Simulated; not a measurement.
Input and output of a self-consistent single point for Sr4Bi2O (I4mm, 7 atoms in the cell) (unnamed code).

Level of theory: PBEsol, default PAW files made with PBE (plane waves; the unnamed code).

The change in words: lattice scaled by 0.98; kpoints.mp_grid.grid: 5 5 5 → 18 18 18. Reference geometry:
```xyz
7
Lattice="-2.5075 2.5075 8.7996 2.5075 -2.5075 8.7996 2.5075 2.5075 -8.7996" Properties=species:S:1:pos:R:3 pbc="T T T"
Sr     0.0000     0.0000    14.7448
Sr     0.0000     0.0000     2.9959
Sr     0.0000     2.5075     8.7658
Sr     2.5075     0.0000     8.7658
Bi     0.0000     0.0000    11.2244
Bi     0.0000     0.0000     6.3403
O      0.0000     0.0000    17.4267
```

Reference input (self-consistent single point, DFT, PBEsol, plane waves, default PAW files made with PBE): basis.ecutwfc = 420 eV; kpoints.mp_grid.grid = 5 5 5; hamiltonian.xc = pbesol; hamiltonian.pseudopotentials = {kind: paw} (the program's default PAW files); scf.occupations.method = fermi_dirac; scf.occupations.width = 0.02 eV. This run's input differs from it in these lines:

Unnamed-code input:
```diff
@@ -3,5 +3,5 @@
   lattice:
-    - [-2.50747500, 2.50747500, 8.79960700]
-    - [2.50747500, -2.50747500, 8.79960700]
-    - [2.50747500, 2.50747500, -8.79960700]
+    - [-2.45732600, 2.45732600, 8.62361500]
+    - [2.45732600, -2.45732600, 8.62361500]
+    - [2.45732600, 2.45732600, -8.62361500]
   atoms:
@@ -18,3 +18,3 @@
   mp_grid:
-    grid: [5, 5, 5]
+    grid: [18, 18, 18]
 hamiltonian:
```

Output, abridged:

```
SCF iter   1: F=—  HF=-39021.886820 eV  |F-HF|=—  |Δ(HF+E_count)|=         —  Δρ=7.36e-3  dr2=1.25e-1  ethr=1.77e-3  ⟨swp⟩=13.2  Hψ=126010  notcnv=0  defer=21
all-band conjugate gradients solve this SCF's bands
preconditioner: auto → Resta (q_TF=auto, 2.306 Å⁻¹)
SCF iter   2: F=—  HF=-39021.867237 eV  |F-HF|=—  |Δ(HF+E_count)|=   1.96e-2  Δρ=3.55e-3  dr2=1.86e-2  ethr=1.64e-4  ⟨swp⟩=3.0  Hψ=42007  notcnv=0  defer=1135
   [... lines left out ...]
SCF iter   4: F=—  HF=-39021.863256 eV  |F-HF|=—  |Δ(HF+E_count)|=   5.46e-4  Δρ=1.74e-4  dr2=1.14e-4  ethr=3.94e-6  ⟨swp⟩=2.0  Hψ=26216  notcnv=0  defer=1144
SCF iter   5: F=—  HF=-39021.863250 eV  |F-HF|=—  |Δ(HF+E_count)|=   5.63e-6  Δρ=5.66e-5  dr2=1.00e-5  ethr=1.50e-7  ⟨swp⟩=2.3  Hψ=32154  notcnv=0  defer=1144
SCF iter   6: F=—  HF=-39021.863399 eV  |F-HF|=—  |Δ(HF+E_count)|=   1.48e-4  Δρ=1.69e-5  dr2=7.99e-7  ethr=1.32e-8  ⟨swp⟩=2.1  Hψ=36232  notcnv=0  defer=1144
SCF iter   7: F=-39021.863399 eV  HF=-39021.863399 eV  |F-HF|=1.72e-9  |Δ(HF+E_count)|=   1.22e-7  Δρ=4.67e-6  dr2=5.73e-8  ethr=1.32e-10  ⟨swp⟩=13.3  Hψ=114743  notcnv=0
SCF 1 converged in 7 iterations: F = -39021.863399 eV  dr2 = 5.73e-8
Free energy (F): -39021.863399 eV
Internal energy: -39021.863399 eV  (E = F + TS)
E sigma→0 (E₀):  -39021.863399 eV
Fermi energy:    9.165192 eV
--- Forces (eV/Å), atoms counted from 1 ---
  atom   1  Sr     0.00000000     0.00000000    -0.21740596
  atom   2  Sr    -0.00000000    -0.00000000    -0.00959212
  atom   3  Sr     0.00000000     0.00000000     0.09797987
  atom   4  Sr    -0.00000000    -0.00000000     0.09797987
  atom   5  Bi     0.00000000     0.00000000     0.11091479
  atom   6  Bi     0.00000000     0.00000000    -0.01914421
  atom   7  O      0.00000000    -0.00000000    -0.06071833
--- Stress (GPa, compression-positive) ---
        1.583504       0.000000      -0.000000
        0.000000       1.583504       0.000000
       -0.000000       0.000000       1.463388
  P = ⅓ Tr σ = 1.5435 GPa (15.435 kbar)
  The stress holds the Pulay correction. Without it, at fixed plane waves, as pw.x and ABINIT print it: P = 1.4714 GPa
```

The run converged in 7 iterations. Against the reference run the free energy stays essentially unchanged (within 1 meV/atom), the pressure goes from -1.06 to 1.54 GPa, the largest force goes from 0.096 to 0.217 eV/Å and the gap on the mesh goes from 0.876 to 0.764 eV. The two gaps are read on different k-meshes, and a coarse mesh can miss the band edges, so this fall can't be put down to the compression alone.

The starting cell comes from a database of computed structures (which also holds hypothetical and non-ambient phases and stackings), without a prior relaxation at this level. Its lattice was rescaled by up to half a per cent. One atom was moved a little off its site on purpose. For this run, on top of that: lattice scaled by 0.98. Spin-orbit coupling is off. The unnamed code's pressure includes its estimate of the finite-basis (Pulay) stress.

Cost on one core of a shared machine: roughly 7 min.
